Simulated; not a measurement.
Pressure series in Cu3N

Take Cu3N (space group Pm-3m, No. 221) as the base.

```
Cu3N
1.0
    3.76491     0.00000     0.00000
    0.00000     3.76491     0.00000
    0.00000     0.00000     3.76491
N Cu
1 3
Direct
  0.00000   0.00000   0.00000
  0.50000   0.00000   0.00000
  0.00000   0.00000   0.50000
  0.00000   0.50000   0.00000
```

Cell and atoms are relaxed at each pressure.

Levels (PAW): PBEsol (420 eV, spin-orbit coupling left out); r2SCAN (500 eV, no spin-orbit coupling).

Band gaps by level, all at the geometries relaxed with PBEsol:

```json
[
 {"case": "base", "PBEsol": "zero", "r2SCAN": "0.17 eV"},
 {"case": "pressure −2 GPa", "PBEsol": "0.07 eV", "r2SCAN": "?"},
 {"case": "pressure −1 GPa", "PBEsol": "zero", "r2SCAN": "0.20 eV"},
 {"case": "pressure 0.9 GPa", "PBEsol": "zero", "r2SCAN": "0.15 eV"},
 {"case": "pressure 2.1 GPa", "PBEsol": "zero", "r2SCAN": "0.12 eV"},
 {"case": "pressure 4.5 GPa", "PBEsol": "zero", "r2SCAN": "?"},
 {"case": "pressure 9 GPa", "PBEsol": "zero", "r2SCAN": "zero"},
 {"case": "pressure 30 GPa", "PBEsol": "zero", "r2SCAN": "zero"}
]
```

Some entries are withheld; estimate them.


- pressure −2 GPa, r2SCAN: 0.22 eV
- pressure 4.5 GPa, r2SCAN: 0.06 eV

Single points use the geometry relaxed with PBEsol. Load acts through the strain it causes; cell and atoms are relaxed under it. No phonon test of stability was made. No other phases were tried under pressure. All final runs are without spin polarisation. Gaps under 0.05 eV, about the width of the smearing, are given as zero. A zero or small gap of Cu3N can be the functional's error rather than a property of the material.
